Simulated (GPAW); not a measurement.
GPAW 25.7.0, DFT, PBE, plane waves, PAW datasets of gpaw-data 1.0.1: Al2ZnO4 (from the phase in space group 227, mp-2908) (O8Al4Zn2), 14 atoms. Basis and mesh were picked for this test and aren't claimed converged.

```
Quantity                                                               Value
-------------------------------------------  -------------------------------
cell                                         5.71, 5.71, 5.71 Å; 60, 60, 60°
task                                                                     scf
mode.name                                                                 pw
mode.ecut                                                             500 eV
xc                                                                       PBE
k mesh                                                                 4×4×4
kpts.gamma                                                              true
occupations.name                                                 fermi-dirac
occupations.width                                                   0.001 eV
convergence.density (electrons an electron)                            1e-05
maxiter                                                                  150
parallel.kpt                                                               2
parallel.band                                                              1
parallel.domain                                                            1
parallel.sl_auto                                                       false
parallel.augment_grids                                                  true
eigensolver.name                                               dav (default)
eigensolver.niter                                                2 (default)
mixer.method                                              separate (default)
convergence.eigenstates (eV² an electron)                    4e-08 (default)
convergence.energy (eV an electron)                         0.0005 (default)
k-points after symmetry                                                    8
bands                                                                     55
electrons                                                                 84
plane waves                                                             3383
coarse grid                                                         30*30*30
symmetry operations                                                       24
```

Settings of this run: mixer.beta = 0.05, mixer.nmaxold = 5, mixer.weight = 50, mixer.backend = pulay; 2 ranks.

```
iteration  energy (eV)  log10 change of eigenstates  log10 change of density
---------  -----------  ---------------------------  -----------------------
2           -99.198795                        -0.46                    -0.84
3           -91.695928                        -0.73                    -0.89
4           -92.089888                        -0.81                    -1.21
5           -91.688057                        -1.49                    -1.41
6           -91.649538                        -2.58                    -1.84
7           -91.643004                        -2.51                    -2.21
8           -91.600746                        -3.05                    -2.13
9           -91.600953                        -4.32                    -2.90
10          -91.601370                        -3.67                    -2.82
11          -91.600997                        -4.43                    -3.04
12          -91.600652                        -5.68                    -3.59
13          -91.600230                        -4.76                    -3.66
14          -91.600246                        -6.05                    -3.78
15          -91.600206                        -5.56                    -3.85
16          -91.600201                        -6.59                    -3.87
17          -91.600196                        -6.38                    -3.98
18          -91.600195                        -7.72                    -4.41
19          -91.600194                        -7.27                    -4.47
20          -91.600194                        -7.74                    -4.54
21          -91.600195                        -7.05                    -4.63
22          -91.600195                        -8.33                    -4.75
23          -91.600194                        -7.26                    -4.68
24          -91.600194                        -8.41                    -4.92
25          -91.600194                        -8.80                    -5.00
26          -91.600194                        -8.99                    -5.14
```

It converged after 26 SCF iterations.

### Question
The cycle is slow. Which setting should be changed?

### Answer
Several could match; the one computed here: mixer.beta = 0.2 (14 SCF iterations), all else kept. The other changes of this size gave: mixer.beta = 0.1 (18); mixer.backend = fft (22). With more settings changed, the fewest of all runs of this system: mixer.beta = 0.4, mixer.nmaxold = 8, mixer.weight = 1 (11). The change moves the result by: energy under 0.001 meV/atom, forces (largest component) 0.067 meV/Å. Counts are of single runs.
